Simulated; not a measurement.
Take Mg$_{2}$Si (space group Fm-3m, No. 225; a = 6.326 Å) as the base.

Modification: the cell is scaled by 0.9966 in all directions; the atoms relax in the strained cell.

Levels (PAW): PBEsol (420 eV, spin-orbit coupling left out); r2SCAN (500 eV, spin-orbit coupling left out); HSE06 (420 eV, no spin-orbit coupling).

At the geometry relaxed with PBEsol, these levels gave the following band gaps, in shuffled order: (a) 0.43 eV, (b) 0.55 eV, (c) 0.10 eV.

**Question.** Match each gap to its level.

**Answer.** (a) r2SCAN; (b) HSE06; (c) PBEsol.

Single points use the geometry relaxed with PBEsol. HSE06 was sampled on its mesh, a few special points and the semilocal edge points, so its gap is an upper bound. Whether these cells are dynamically stable was not tested. The zero or small gap of Mg2Si can change with the level of theory.
